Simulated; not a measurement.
Start of a relaxation of Pb-slab on GaS (a run towards one local minimum of the spacing) (with S of the lower layer towards Pb of the upper; layers strained to one cell):

```yaml
crystal:
  lattice:
    - [3.59134, 0.00000, 0.00000]
    - [-1.79567, 3.11019, 0.00000]
    - [0.00000, 0.00000, 34.13100]
  atoms:
    - { symbol: S, position: [0.66667, 0.33333, 0.26369] }
    - { symbol: Ga, position: [0.33333, 0.66667, 0.29563] }
    - { symbol: Ga, position: [0.33333, 0.66667, 0.36770] }
    - { symbol: S, position: [0.66667, 0.33333, 0.39964] }
    - { symbol: Pb, position: [0.33333, 0.66667, 0.48460] }
    - { symbol: Pb, position: [0.00000, 0.00000, 0.56851] }
    - { symbol: Pb, position: [0.66667, 0.33333, 0.65241] }
    - { symbol: Pb, position: [0.33333, 0.66667, 0.73631] }
```

Calculation: PBE (plane waves to 420 eV, PAW). No spin–orbit coupling. Its k-point mesh 15×15×1, Fermi–Dirac width 0.05 eV. A dipole correction is on.

Without a dispersion term the force test is met over a range of spacings. Held fixed: the whole cell; x and y of atoms 7, 8 are held; free forces relaxed under 0.012 eV/Å.

**Question.** What does it relax into, and how much energy is released?

**Answer.** The energy falls by 0.175 eV, and the end has space group P3m1, which the start had and the run cannot lower; the largest move of an atom within the cell is 0.745 Å (Pb5).

```yaml
crystal:
  lattice:
    - [3.59134, 0.00000, 0.00000]
    - [-1.79567, 3.11019, 0.00000]
    - [0.00000, 0.00000, 34.13100]
  atoms:
    - { symbol: S, position: [0.66667, 0.33333, 0.24275] }
    - { symbol: Ga, position: [0.33333, 0.66667, 0.27500] }
    - { symbol: Ga, position: [0.33333, 0.66667, 0.34737] }
    - { symbol: S, position: [0.66667, 0.33333, 0.37970] }
    - { symbol: Pb, position: [0.33333, 0.66667, 0.50643] }
    - { symbol: Pb, position: [0.00000, 0.00000, 0.58776] }
    - { symbol: Pb, position: [0.66667, 0.33333, 0.67410] }
    - { symbol: Pb, position: [0.33333, 0.66667, 0.75538] }
```
